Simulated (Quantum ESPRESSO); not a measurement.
## Equation of state of rutile-structure SiO2 (space group 136): energy against volume (Quantum ESPRESSO, PBE)

```
SiO2
1.0
    4.10568     0.00000     0.00000
    0.00000     4.10568     0.00000
    0.00000     0.00000     2.62252
Si O
2 4
Cartesian
  0.00000   0.00000   0.00000
  2.05284   2.05284   1.31126
  1.25634   1.25634   0.00000
  3.30917   0.79650   1.31126
  0.79650   3.30917   1.31126
  2.84934   2.84934   0.00000
```

Method: PBE, GBRV 1.5 ultrasoft (PBE) pseudopotentials (plane waves; Quantum ESPRESSO). Settings: ecutwfc = 52 Ry; ecutrho = 260 Ry; occupations = smearing; smearing = fd; degauss = 0.000734986 Ry; potentials = {Si: si_pbe_v1.uspp.F.UPF, O: o_pbe_v1.2.uspp.F.UPF}; K_POINTS = automatic 8 8 12 0 0 0; conv_thr = 1e-10 Ry; mixing_beta = 0.3. The cell above is the first row's. The rows scale it uniformly. In all rows fractional positions and the k mesh are held. E is the free energy at the stated smearing, counted from the lowest row.

```csv
V (Å^3/atom),E (meV/atom)
7.368,60.19
7.528,33.47
7.688,15.07
7.848,4.16
8.008,0.00
8.169,1.92
8.329,9.33
8.489,21.67
8.649,?
```

The 8 complete rows are fitted with the third-order Birch-Murnaghan form, a cubic in V^(-2/3), E against V. With u = V^(-2/3) - 0.252, the rows have u = 0.012099, 0.008344, 0.004719, 0.001218, -0.002167, -0.005460, -0.008628, -0.011695. Least squares gives E = 1.940 + 1490.70·u + 273176·u² + 126243·u³. Residuals (row less fit): 0.001, -0.001, -0.001, -0.001, 0.009, -0.004, -0.003, 0.003; standard error 0.005 (degrees of freedom: 4). Its minimum lies at u = -0.002734, so V0 = (0.249266)^(-3/2) = 8.035. There d²E/du² = 544300 and d³E/du³ = 757500, so B0 = (4/9) × 8.035^(-7/3) × 544300 × 0.160218 = 300 GPa (the last factor turns the table's units into GPa), and B0' = 4 + (2/3) × 0.249266 × (757500)/544300 = 4.2. The program's pressures in the fitted runs (not shown) pass through zero at V = 8.03, 0.12 % from this V0.

Question: Estimate the missing E (V = 8.649); what did the run itself give?

Answer: u = -0.014668, so E = 1.940 + 1490.70 × (-0.014668) + 273176 × (-0.014668)² + 126243 × (-0.014668)³ = 38.450 meV/atom. The calculation gives 38.45 meV/atom, which the fit meets to the printed digits. The row lies outside the fitted rows, so this is an extrapolation. From the scatter of the fitted rows alone, a prediction at this place has a standard error of 0.013 meV/atom, so the miss is 0.0 times that.

Carrying the step between the two nearest rows on in a straight line would have given 34.01, off by 4.44; series whose last step already gives the withheld value aren't shown. The scan was laid around a cell of about the measured size, scaled by a guess for this functional; axis ratios and inner coordinates come from that cell. This is stishovite, a high-pressure phase. The runs keep the symmetry of the cell, so they don't test it for distortions. The shape of the cell and the inner coordinates aren't relaxed, so V0 and B0 belong to this uniform scaling; a relaxed crystal lies no higher in energy and is usually softer (forces reach 0.54 eV/Å in these rows). Cutoffs and mesh are single choices, not tested for convergence of this quantity. Series with a scatter that would blur these digits, or in which a gap closes, are not shown. Nor are scans whose minimum lies at an end fitted in this form.
